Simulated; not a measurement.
```
CELL_PARAMETERS angstrom
      4.07036     0.00000     0.00000
      0.00000     4.07036     0.00000
      0.00000     0.00000     3.82133
ATOMIC_POSITIONS crystal
  Tl 0.00000 0.00000 0.00000
  Br 0.50000 0.50000 0.50000
```

Computed with r2SCAN+D4 with spin-orbit coupling, rigid bands (plane waves, PAW). Condition of this run: uniaxial stress zz = 2 GPa (compression positive) (the target of the relaxation). How the cell was made: cell and atoms relaxed with r2SCAN+d4, then loaded as said.

Q: What conductivity effective mass do dilute holes have at 300 K?

A: 0.40 (x), 0.40 (y), 0.67 (z) mₑ.

Q: What conductivity effective mass do dilute electrons have at 300 K?

A: 0.34 (x), 0.34 (y), 0.29 (z) mₑ.

Q: And the band gap?

A: 1.54 eV at this level; semilocal functionals usually fall short of the measured gap.

Rigid bands, one relaxation time for all states, no polarons. Geometry: cell and atoms relaxed with r2SCAN+D4.
